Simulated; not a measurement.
## PbTe: alloy series

The reference is PbTe in the rock salt structure (space group Fm-3m, No. 225; a = 6.569 Å).

The other end (x = 1) is PbS in the rock salt structure (space group Fm-3m, No. 225): 27.12 Å³/atom, gap 0.50 eV.

S replaces a fraction x of Te; each row is one arrangement (x, atoms in the cell, starting space group or random), fully relaxed.

Method: PBE, scalar-relativistic without spin-orbit coupling, earlier PAW set.

Notes on the quantities. gap character: in this cell's own zone, which can be folded; deviation of the volume from the linear: Vegard-type) interpolation.

```csv
variant,mixing energy,gap character,deviation of the volume from the linear,band gap
base,–,–,–,0.83 eV
"x(S) = 0.25, 8 atoms, R-3m",+17 meV/atom,"indirect, Γ → F",-0.6 %,0.68 eV
"x(S) = 0.25, 8 atoms, C2/m",+22 meV/atom,"indirect, M₂ → L₂",-0.6 %,0.73 eV
"x(S) = 0.5, 8 atoms, C2/m",+37 meV/atom,"indirect, M₂ → Γ",-0.8 %,0.66 eV
"x(S) = 0.75, 8 atoms, I4/mmm",+55 meV/atom,direct at X,+0.7 %,0.20 eV
"x(S) = 0.75, 8 atoms, C2/m",+27 meV/atom,"indirect, Y₂ → Γ",-0.6 %,0.60 eV
"x(S) = 0.75, 8 atoms, R-3m",+17 meV/atom,"indirect, Γ → F",-0.6 %,0.58 eV
```

Each cell is one ordered arrangement of few atoms, which overstates ordering effects compared with a random alloy. With Pb and Te present, leaving out spin-orbit coupling can change the band edges. Stability against distortions was not tested. The zero or small gap of Pb4TeS3 can change with the level of theory. Labels are those of the standard path for the cell's own space group.
